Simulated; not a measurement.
Base system: ZrS$_{2}$ in the CdI2 type structure (space group P-3m1, No. 164; a = 3.635 Å, c = 5.720 Å; layered, stacked along the Cartesian z axis). Axes: x lies along a and z along c of the hexagonal cell.

Method: PBE-D3(BJ), no SOC.

Perturbation: uniaxial strain ε_xx = −4.52 %, all other strain components held at zero, atoms relaxed at fixed cell.

**Question.** Predict the stress tensor and what it implies for the stiffness.

**Answer.** Stress of the strained cell less that of the base (GPa, compression positive):
```
   7.04    0.00    0.00
   0.00    1.24   -0.20
   0.00   -0.20    0.42
```

Then −Δσ_ii/ε with ε = -0.0452 gives secant stiffness values (nonlinear terms included at this strain): C11 ≈ 156 GPa, C12 ≈ 27 GPa and C13 ≈ 9.3 GPa.

As a check, the harmonic strain energy −½ V₀ Δσ:ε is 22 meV/atom; the computed energy rise is 21 meV/atom.

No phonon test of stability was made.
